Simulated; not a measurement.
**Step by step: formation energy of ZrO (P-62m) from the elements**

This concerns the formation energy of ZrO (P-62m) from the elements. Reaction: Zr (hcp) + 1/2 O2 (gas) → ZrO (P-62m). The sign is products less reactants. The value is per atom of the solid.

ZrO (P-62m), 6 atoms in the cell; this is a structure built by hand that this text hasn't matched to a measured one; metallic (partly filled levels) with PBE. Conventional cell: a = 5.3123 Å, b = 5.3123 Å, c = 3.1976 Å, α = 90.00°, β = 90.00°, γ = 120.00°.

The program with PAW potentials; structures come from PBE relaxations, nuclei static, no net charge. The program runs with its PAW set soft_1. Other levels take these structures. The lattices are those relaxed with PBE, so at other levels the solids can be strained, which adds to the spread. A dispersion term (D3(BJ), or D4 for r2SCAN) was computed beside these levels and is taken off wherever the name lacks it. Space groups of crystals are read within 0.01 Å.

Total energies of the cells in eV, at zero smearing width. They compare only within one column; the weights balance every element.

```json
[
 {"cell": "ZrO (P-62m)", "atoms": "6", "weight": "+1", "r2SCAN": "-14300.56607", "r2SCAN+D4": "-14301.04688"},
 {"cell": "Zr (hcp)", "atoms": "2", "weight": "−3/2", "r2SCAN": "-8390.10041", "r2SCAN+D4": "-8390.22952"},
 {"cell": "O2 (gas)", "atoms": "2", "weight": "−3/2", "r2SCAN": "-1131.97288", "r2SCAN+D4": "-1131.97467"}
]
```

r2SCAN: (-14300.56607) − 3/2 × (-8390.10041) − 3/2 × (-1131.97288) = -17.456 eV; dividing by 6 atoms gives -2.91 eV/atom.

r2SCAN+D4: (-14301.04688) − 3/2 × (-8390.22952) − 3/2 × (-1131.97467) = -17.741 eV; dividing by 6 atoms gives -2.96 eV/atom.

What follows from the r2SCAN value: A formula unit of ZrO has 2 atoms, so it forms with -2.9094 × 2 = -5.819 eV, or -561.4 kJ/mol at 96.485 kJ/mol per eV.
